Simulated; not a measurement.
For tetragonal perovskite PbTiO₃, PBEsol (PAW) gives:

```
Quantity                                                      Value
---------------------------------------------------------  --------
band gap at the measured cell (atoms relaxed with PBEsol)   1.69 eV
elastic constant C11                                        239 GPa
elastic constant C44                                       54.5 GPa
Voigt–Reuss–Hill shear modulus                             41.2 GPa
```

**Question.** What does PBE0 (plane waves, PAW) give for the same quantities?

**Answer.** 
- band gap at the measured cell (atoms relaxed with PBEsol): 3.63 eV (increases by 1.94 eV)
- elastic constant C11: 199 GPa (falls by 17 %)
- elastic constant C44: 44.6 GPa (decreases by 18 %)
- Voigt–Reuss–Hill shear modulus: 45.1 GPa (rises by 9.5 %)

For comparison: elastic constant C11 237 GPa (measured, room temperature, no zero-point or thermal correction; as tabulated in arXiv:0803.1729); elastic constant C44 69 GPa (measured, room temperature, no zero-point or thermal correction; as tabulated in arXiv:0803.1729).

Changes are worked out from the printed values.

Unless a cell is named, each level is at its own relaxed cell. These cells differ much: a = 3.86 Å and c = 4.27 Å with PBEsol, 3.81 Å and 4.67 Å with PBE0, against 3.904 Å and 4.152 Å measured. PBE0 thus stretches the tetragonal cell far too much, and its elastic constants belong to that stretched cell.

Levels without +SOC leave out spin–orbit coupling, which shifts energies and cells of such heavy elements.

Spin–orbit coupling is included only where a level's name says +SOC; with heavier elements it mostly lowers gaps and can invert bands. Density-functional gaps are differences of (generalised) Kohn–Sham levels.

The program's density-functional and Hartree–Fock values are scalar-relativistic unless marked +SOC, with PAW data made under PBE.
